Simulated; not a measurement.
Given:

End structure of Al on the 1x1 (100) surface of rock-salt TiC (cut with top plane C + Ti), one in a 2x1 cell, started at the site 'bridge C-Ti (span 2.2 Å)':

```yaml
crystal:
  lattice:
    - [6.12783, 0.00000, 0.00000]
    - [0.00000, 3.06391, 0.00000]
    - [0.00000, 0.00000, 25.50000]
  atoms:
    - { symbol: C, position: [0.00000, 0.00000, 0.37102] }
    - { symbol: C, position: [0.50000, 0.00000, 0.37102] }
    - { symbol: Ti, position: [0.25000, 0.50000, 0.37574] }
    - { symbol: Ti, position: [0.75000, 0.50000, 0.37574] }
    - { symbol: C, position: [0.25000, 0.50000, 0.45751] }
    - { symbol: C, position: [0.75000, 0.50000, 0.45751] }
    - { symbol: Ti, position: [0.00000, 0.00000, 0.45820] }
    - { symbol: Ti, position: [0.50000, 0.00000, 0.45820] }
    - { symbol: C, position: [0.00024, 0.00005, 0.54291] }
    - { symbol: C, position: [0.49987, 0.00003, 0.54292] }
    - { symbol: Ti, position: [0.25007, 0.50005, 0.54203] }
    - { symbol: Ti, position: [0.75006, 0.50004, 0.54124] }
    - { symbol: C, position: [0.25027, 0.49999, 0.62979] }
    - { symbol: C, position: [0.75017, 0.50004, 0.62846] }
    - { symbol: Ti, position: [0.99406, 0.00010, 0.62419] }
    - { symbol: Ti, position: [0.50628, 0.00002, 0.62419] }
    - { symbol: Al, position: [0.25045, 0.49992, 0.70763] }
```

Model: 17-atom slab, 6.6 Å thick at the start under the adsorbate (thin: gaps and levels are the slab's own), 5x10x1 mesh, Fermi-Dirac 0.1 eV, dipole correction, 8 atoms held, the rest relaxed; no symmetry held; no spin, no spin-orbit, no U, no dispersion correction. At the end it sits on top of a surface C atom, with four surface Ti atoms around it at about 3.1 Å. In PBE it is, or lies within 0.03 eV of, the lowest of the starts that converged.

A negative adsorption energy means that the adsorbate is more stable on the surface than in its reference.

Question: What change of the step from the bottom to the top vacuum level, against the clean slab does PBE run with an electronic-structure code give?

Answer: -0.039 eV

Question: What work function of the top face does PBE give?

Answer: 4.44 eV

Question: What is the computed adsorption energy against an atom of fcc Al (PBE)?

Answer: 203 meV
